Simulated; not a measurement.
**VO2: pressure series**

The reference is VO2 (space group C2/m, No. 12; a = 11.864 Å, b = 3.697 Å, c = 6.318 Å, α = 90.00°, β = 106.99°, γ = 90.00°; ferromagnetic).

Cell and atoms are relaxed at each pressure.

The values are results of PBEsol, no spin-orbit coupling, not measurements.

Notes on the quantities. enthalpy: H = E + PV relative to the base's energy.

```csv
variant,enthalpy,largest site moment,density,shortest interatomic distance
base,–,0.84 μB,4.16 g/cm³,1.697 Å
pressure 0.3 GPa,+0.02 eV/atom,0.84 μB,4.16 g/cm³,1.696 Å
pressure 0.7 GPa,+0.05 eV/atom,0.83 μB,4.17 g/cm³,1.696 Å
pressure 1.5 GPa,+0.10 eV/atom,0.83 μB,4.19 g/cm³,1.695 Å
pressure 3 GPa,+0.21 eV/atom,0.83 μB,4.22 g/cm³,1.693 Å
pressure 5 GPa,+0.34 eV/atom,0.82 μB,4.26 g/cm³,1.691 Å
```

The magnetic state is the one reached from the starting moments; the real material's order can differ, and small cells can't hold many antiferromagnetic ones. Load acts through the strain it causes; cell and atoms are relaxed under it. Stability against distortions was not tested. Competing high-pressure phases were not computed. No Hubbard U is applied, and correlation can decide whether such a compound is a metal.
